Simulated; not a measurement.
We look at the surface energy of the W(100) slab, the mean of its two faces. Reaction: 11 W (bcc) → cell A.

Cell A: a slab of W (bcc, Im-3m) cut along (100), 11 atoms, square cell of 3.18 Å (10.1 Å²), symmetry P4/mmm, 15.6 Å thick under 16 Å of vacuum, in-plane vectors held at the crystal's; planes from bottom to top: W × 11; unreconstructed 1×1 surface, a cell too small for the c(2×2) reconstruction that clean W(100) takes at low temperature; spin state with PBE: run without spin, k-point mesh 15×15×1.
```
W
1.0
    3.18370     0.00000     0.00000
    0.00000     3.18370     0.00000
    0.00000     0.00000    31.91852
W
11
Direct
  0.00000   0.00000   0.25571
  0.50000   0.50000   0.29970
  0.00000   0.00000   0.35096
  0.50000   0.50000   0.40016
  0.00000   0.00000   0.45025
  0.50000   0.50000   0.50000
  0.00000   0.00000   0.54975
  0.50000   0.50000   0.59984
  0.00000   0.00000   0.64904
  0.50000   0.50000   0.70030
  0.00000   0.00000   0.74429
```

Reference: W (bcc, Im-3m), 1 atom in the cell, a perfect crystal on lattice vectors that match the other cells'; spin state with PBE: run without spin, k-point mesh 15×15×29 on the run's own vectors.

Computed with an electronic-structure code (plane waves, PAW), the program's default PAW set, cutoff 500 eV. The structures are at rest with PBE, within the held lattices; other levels are single points on them. Neutral cells; Fermi-Dirac smearing of at most 0.10 eV in the solids, energies taken to zero width. The lattices are those relaxed with PBE, so at other levels the solids can be strained. A dispersion term (D3(BJ), or D4 for r2SCAN) was computed beside these levels and is taken off wherever the name lacks it. Static lattices, no vibrational contributions. Cells are local rest points, mostly with their start's symmetry. The runs are scalar-relativistic, without spin-orbit coupling. No correction for cell size.

Predict the value from r2SCAN.

4.37 J/m², for 11 W (bcc) → cell A.

The program is an electronic-structure code.
